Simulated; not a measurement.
Base system: TiC in the rock salt structure (space group Fm-3m, No. 225; a = 4.333 Å; relaxed with 0.1 eV smearing). Axes: x, y, z lie along the cube axes.

(Cell as relaxed with PBE.)

Levels (PAW): PBE (420 eV, no SOC); r2SCAN (500 eV, spin-orbit coupling left out).

Each level relaxes its own structure.

| base | PBE | r2SCAN |
|---|---|---|
| volume per atom | 10.17 Å³ | 10.13 Å³ |
| lattice parameter a | 4.333 Å | 4.328 Å |
| band gap | zero | zero |

One thing is altered: uniaxial strain ε_zz = −2.78 %, all other strain components held at zero, atoms relaxed at fixed cell.

```tsv
quantity	PBE	r2SCAN
shortest interatomic distance	2.106 Å	[?]
pressure (mean of the normal stresses, compression positive)	7.9 GPa	[?]
band gap	zero	[?]
energy relative to the base (free energy F)	+14 meV/atom	[?]
```

Problem. What does r2SCAN give?

Solution. 
- shortest interatomic distance, r2SCAN: 2.104 Å
- pressure (mean of the normal stresses, compression positive), r2SCAN: 8.2 GPa
- band gap, r2SCAN: zero
- energy relative to the base (free energy F), r2SCAN: +14 meV/atom

PBE's shortest interatomic distance lies 0.0025 Å above r2SCAN's (0.1 %); PBE's pressure lies 0.36 GPa below r2SCAN's; the two agree on the band gap and energy relative to the base. Neither level is exact; r2SCAN is the comparison here, not a measurement.

No phonon test of stability was made. The final runs are not spin-polarised.
